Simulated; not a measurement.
All values below come from PBE (plane waves to 420 eV, PAW).

Plane-averaged electrostatic potential energy along the normal, in eV from the Fermi level, for the (113) surface of germanium, 1 pair of surface atoms bonded, Cl on 3 of 4 dangling bonds, none on a paired Ge at depth 0.0 Å (bottom of the slab: built like the top, H on every dangling bond, free):

(z (Å), V (eV)): (3.95, 4.58); (4.24, 4.58); (4.52, 4.58); (4.80, 4.58); (5.08, 4.58); (5.37, 4.58); (5.65, 4.58); (5.93, 4.58); (6.21, 4.58); (6.50, 4.57); (6.78, 4.56); (7.06, 4.54); (7.34, 4.47); (7.63, 4.33); (7.91, 3.99); (8.19, 3.10); (8.47, 2.14); (8.75, 1.69); (9.04, 0.48); (9.32, -1.85); (9.60, -3.88); (9.88, -4.64); (10.17, -4.03); (10.45, -2.91); (10.73, -2.54); (11.01, -3.36); (11.30, -4.43); (11.58, -4.56); (11.86, -3.56); (12.14, -2.25); (12.43, -1.98); (12.71, -2.89); (12.99, -4.18); (13.27, -4.54); (13.56, -3.73); (13.84, -2.38); (14.12, -1.98); (14.40, -2.70); (14.69, -4.04); (14.97, -4.56); (15.25, -3.91); (15.53, -2.55); (15.81, -1.99); (16.10, -2.46); (16.38, -3.77); (16.66, -4.42); (16.94, -3.93); (17.23, -2.58); (17.51, -1.83); (17.79, -2.37); (18.07, -3.79); (18.36, -4.73); (18.64, -4.47); (18.92, -3.31); (19.20, -2.43); (19.49, -2.52); (19.77, -3.52); (20.05, -4.02); (20.33, -3.35); (20.62, -1.58); (20.90, 0.11); (21.18, 0.54); (21.46, 0.17); (21.75, -0.30); (22.03, 0.16); (22.31, 1.74); (22.59, 3.51); (22.88, 4.79); (23.16, 5.57); (23.44, 5.84); (23.72, 5.95); (24.00, 5.99); (24.29, 6.00); (24.57, 6.01); (24.85, 6.01); (25.13, 6.01); (25.42, 6.01); (25.70, 6.01); (25.98, 6.01); (26.26, 6.01); (26.55, 6.01)

Set-up: 35 atoms, 14.4 Å thick at the start with caps and adatoms; mesh 4x4x1; 0.025 eV smearing; dipole correction on; 4 atoms held, the rest relaxed; no symmetry held; spin-polarised, ending with about 0.8 μB a cell, a value that depends on the mesh; orders that need a larger cell were not tried, no spin-orbit, no U. The slab shows no gap over 0.04 eV on its mesh. It is one candidate, not shown to be the stable structure of the face.

Question: The surface cell has an area of 55.02 Å². What dipole along the normal does the step between the two vacuum levels imply?

Answer: the top vacuum level lies 1.43 eV above the bottom one; p = −ε₀ A ΔV (ε₀ = 0.005526 e/(V·Å)) gives -0.43 e·Å a cell.
